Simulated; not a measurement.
## Point defects in CsCl

The reference is a 14-atom supercell of CsCl in the CsCl type structure (space group Pm-3m, No. 221; a = 4.2053 Å) at its relaxed geometry.

One neutral defect a cell, atoms relaxed at fixed cell.

The values are results of PBE/PAW, no spin-orbit coupling, not measurements.

```csv
case,pressure,largest displacement of a host atom from its site in the perfect cell
perfect supercell,0.0 GPa,–
"H on a Cs site, symmetric start",0.2 GPa,0.42 Å
Cs interstitial (started 2.35 Å from the nearest host atom),4.4 GPa,1.38 Å
Li interstitial (started 2.24 Å from the nearest host atom),1.7 GPa,1.26 Å
Cl on a Cs site (antisite),0.8 GPa,2.07 Å
I on a Cl site,0.9 GPa,0.12 Å
```

Other magnetic orders, which the real material may have, were not ruled out. In so small a cell the defect repeats every few ångströms: this is an ordered compound, not a dilute defect. The mesh was chosen for an insulator and is coarse for the gapless case. Defects with a symmetric start kept the site's symmetry and may sit on a saddle; the others started slightly shaken. Seeded moments were not kept for I on a Cl site.
